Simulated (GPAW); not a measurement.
```yaml
crystal:
  lattice:
    - [0.00000, 3.79225, 3.84467]
    - [2.29214, 0.00000, 3.84467]
    - [2.29214, 3.79225, 0.00000]
  atoms:
    - { symbol: Cr, position: [0.32893, 0.67107, 0.32893] }
    - { symbol: Cr, position: [0.67107, 0.32893, 0.67107] }
    - { symbol: B, position: [0.75000, 0.75000, 0.75000] }
    - { symbol: B, position: [0.25000, 0.25000, 0.25000] }
    - { symbol: W, position: [0.16570, 0.16570, 0.83430] }
    - { symbol: W, position: [0.83430, 0.83430, 0.16570] }
```

Method: PBEsol, GPAW PAW datasets PBEsol (made by gpaw-setup) (plane waves; GPAW).

The set-up and first iterations of a GPAW log for CrBW (Fmmm, 6 atoms in the cell):

```
Input parameters:
  convergence: {density: 1e-05,
                energy: 1e-05}
  kpts: {gamma: True,
         size: (6, 6, 6)}
  maxiter: 150
  mode: {ecut: 900,
         name: pw}
  nbands: -14
  occupations: {name: fermi-dirac,
                width: 0.1}
  symmetry: {symmorphic: False,
             tolerance: 0.0005}
  xc: PBEsol

species:
  Cr:
    name: Chromium
    Z: 24.0
    valence: 6
    core: 18
    charge: 0.0
    file: Cr.PBEsol.gz

    # Using partial waves for Cr as LCAO basis

  B:
    name: Boron
    Z: 5.0
    valence: 3
    core: 2
    charge: 0.0
    file: B.PBEsol.gz

    # Using partial waves for B as LCAO basis

  W:
    name: Tungsten
    Z: 74.0
    valence: 14
    core: 60
    charge: 0.0
    file: W.PBEsol.gz

    # Using partial waves for W as LCAO basis

Reference energy: -935723.505261  # eV

Spin-paired calculation

   [... lines left out ...]
  Linear mixing parameter: 0.05
  old densities: 5
  Damping of long wavelength oscillations: 50

Hamiltonian:
  XC and Coulomb potentials evaluated on a 80*80*80 grid
  External potential:
    NoExternalPotential

XC parameters: PBEsol with 2 nearest neighbor stencil

Number of atoms: 6
Number of atomic orbitals: 52
Number of bands in calculation: 37
Number of valence electrons: 46
Bands to converge: occupied

Density initialized from atomic densities
  37 bands from LCAO basis set

Atomic positions and initial magnetic moments

Positions:
   0 Cr     2.292135    2.494770    3.844670    ( 0.0000,  0.0000,  0.0000)
   1 Cr     2.292135    5.089730    3.844670    ( 0.0000,  0.0000,  0.0000)
   2 B      3.438203    5.688375    5.767005    ( 0.0000,  0.0000,  0.0000)
   3 B      1.146068    1.896125    1.922335    ( 0.0000,  0.0000,  0.0000)
   4 W      2.292135    3.792250    1.274124    ( 0.0000,  0.0000,  0.0000)
   5 W      2.292135    3.792250    6.415216    ( 0.0000,  0.0000,  0.0000)

Unit cell:
           periodic     x           y           z      points  spacing
  1. axis:    yes    0.000000    3.792250    3.844670    40     0.0874
  2. axis:    yes    2.292135    0.000000    3.844670    40     0.0874
  3. axis:    yes    2.292135    3.792250    0.000000    40     0.0874

  Lengths:   5.400245   4.476089   4.431145
  Angles:   74.639576  53.059436  52.300988

Effective grid spacing dv^(1/3) = 0.1015
     iter     time        total  log10-change:
                         energy   eigst   dens
iter:   1 --:--:--   -72.494334
iter:   2 --:--:--   -66.114546   -0.99  -0.91
iter:   3 --:--:--   -62.369678   -0.84  -1.02
iter:   4 --:--:--   -61.502693   -1.29  -1.17
iter:   5 --:--:--   -61.013816   -1.36  -1.33
iter:   6 --:--:--   -60.838090   -1.59  -1.51
iter:   7 --:--:--   -60.890347   -2.16  -2.03
iter:   8 --:--:--   -60.845642   -2.24  -2.08
iter:   9 --:--:--   -60.843716   -3.25  -2.36
iter:  10 --:--:--   -60.843522   -3.69  -2.79
iter:  11 --:--:--   -60.843506c  -4.20  -2.84
iter:  12 --:--:--   -60.843486c  -4.08  -2.87
iter:  13 --:--:--   -60.843399c  -4.55  -3.17
iter:  14 --:--:--   -60.843354c  -5.27  -3.30
iter:  15 --:--:--   -60.843432c  -5.29  -3.30
```

Task: How does the run end?

Result: The run converged in 28 iterations. Its thresholds were met; that alone does not show that basis and mesh suffice. Warnings to mind: site-packages/gpaw/utilities/gpts.py:44: UserWarning: Initial realspace grid (40,32,32) inconsistent with symmetries.; site-packages/gpaw/utilities/gpts.py:71: UserWarning: Using symmetrized grid: (40,40,40). It ends on: free energy E − TS (from the program's reference atoms) -60.9263 eV; Fermi level (on the code's own zero) 12.67 eV; largest force (vector length) 0.254 eV/Å. The log goes on:

```
   [... 6 lines left out ...]
iter:  22 --:--:--   -60.843457c  -6.96  -4.11
iter:  23 --:--:--   -60.843467c  -6.86  -4.18
iter:  24 --:--:--   -60.843466c  -6.79  -4.48
iter:  25 --:--:--   -60.843464c  -7.30  -4.66
iter:  26 --:--:--   -60.843463c  -7.77c -4.78
iter:  27 --:--:--   -60.843462c  -8.09c -4.84
iter:  28 --:--:--   -60.843461c  -8.45c -5.04c
Converged after 28 iterations.

Dipole moment: (0.000003, -0.000000, -0.000000) |e|*Ang

Energy contributions relative to reference atoms: (reference = -935723.505261)

Kinetic:        -12.944447
Potential:       -2.149551
External:        +0.000000
XC:             -46.070256
Entropy (-ST):   -0.165752
Local:           +0.403669
SIC:             +0.000000
--------------------------
Free energy:    -60.926337
Extrapolated:   -60.843461

Showing only first 2 kpts
 Kpt  Band  Eigenvalues  Occupancy
  0    21     12.01756    1.99706
  0    22     12.70068    0.84658
  0    23     13.05353    0.04217
  0    24     13.06729    0.03685

  1    21     11.69166    1.99989
  1    22     12.63244    1.18441
  1    23     13.03069    0.05271
  1    24     13.39656    0.00139

Fermi level: 12.66975

No gap
No difference between direct/indirect transitions
Energy (eV): -60.843461

Forces in eV/Ang:
  0 Cr    0.00000   -0.25368    0.00000
  1 Cr    0.00000    0.25368    0.00000
  2 B     0.00000    0.00000    0.00000
  3 B     0.00000    0.00000    0.00000
  4 W     0.00000    0.00000    0.18256
  5 W     0.00000    0.00000   -0.18256

Stress tensor:
     0.055026     0.000000     0.000000
     0.000000     0.048993     0.000000
     0.000000     0.000000     0.050293
Stress (GPa, Voigt): [8.8162 7.8495 8.0578 0.     0.     0.    ]
```

For comparison: a first run (DFT LDA (Perdew-Wang 92), plane waves, GPAW PAW datasets LDA (gpaw-data 1.0.1)) was changed to give this one (xc: LDA → PBEsol; potentials: GPAW PAW datasets PBEsol (made by gpaw-setup)), and from it to this one the largest force goes from 0.329 to 0.254 eV/Å.

The starting cell comes from a database of computed structures (which also holds hypothetical and non-ambient phases and stackings), without a prior relaxation at this level. Spin-orbit coupling is off. Spin polarisation is off.

The run was DFT PBEsol, plane waves, GPAW PAW datasets PBEsol (made by gpaw-setup). Main settings of its input:

* **mode**: pw
* **ecut**: 900 eV
* **xc**: PBEsol
* **kpts**: 6 6 6
* **mesh shift (steps)**: 0 0 0
* **occupations.name**: fermi-dirac
* **occupations.width**: 0.1 eV
* **nbands**: -14
* **convergence.density**: 1e-05 e/electron
* **convergence.energy**: 1e-05 eV/electron
* **symmetry.symmorphic**: false
* **symmetry.tolerance**: 0.0005
